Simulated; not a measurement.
The reference is MoTe2 in the 2H-MoS2 type structure (space group P6_3/mmc, No. 194; a = 3.497 Å, c = 13.697 Å; layered, stacked along the Cartesian z axis).

Calculations: PBE-D3(BJ), PAW, 420 eV (no spin-orbit coupling), earlier PAW set.

Before the change:

The In-plane lattice parameter a is 3.497 Å and the smallest direct gap comes out as 1.03 eV.

Modification: a free-standing slab of 3 layers (9 atoms, 3 a layer) is cut normal to the stacking axis, with 15 Å of vacuum and the in-plane cell relaxed.

Task: What does the calculation give for the excess energy per area of both faces after the change?

Result: The excess energy per area of both faces (slab less bulk energy over the cell's area: twice a surface energy) amounts to 0.63 J/m².

Task: Predict the new in-plane lattice parameter a.

Result: The in-plane lattice parameter a grows by 0.002 Å, from 3.497 Å to 3.499 Å.

Task: Estimate the effect on the smallest direct gap.

Result: The smallest direct gap grows by 0.08 eV (1.03 eV → 1.11 eV).

The excess energy carries the mismatch between the slab's and the bulk's meshes. With Te present, leaving out spin-orbit coupling can change the band edges. No phonon test of stability was made. The program warned that a D3 coordination switch lies within reach, so dispersion energies are less smooth here.
